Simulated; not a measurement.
Base system: MgSe in the rock salt structure (space group Fm-3m, No. 225; a = 5.391 Å).

Level of theory: Kohn–Sham DFT with the LDA functional, run with PAW and 420 eV plane waves, spin-orbit coupling left out.

One change was made to it. Results:

```
quantity                                  base            after
-----------------------------  ---------------  ---------------
band gap                               1.72 eV          2.05 eV
gap character                  indirect, Γ → X  indirect, Γ → X
shortest interatomic distance          2.696 Å          2.513 Å
smallest direct gap                    2.60 eV          4.31 eV
```

Question: Which of these changes matches the shifts?
(A) pressure 22.5 GPa
(B) pressure 0.9 GPa
(C) pressure −2 GPa
(D) pressure 4.5 GPa

Answer: A, pressure 22.5 GPa. For comparison, the band gap in the other runs: pressure −2 GPa gives 1.67 eV; pressure 0.9 GPa gives 1.74 eV; pressure 4.5 GPa gives 1.81 eV.

Load acts through the strain it causes; cell and atoms are relaxed under it. No phonon test of stability was made. Competing high-pressure phases were not computed.
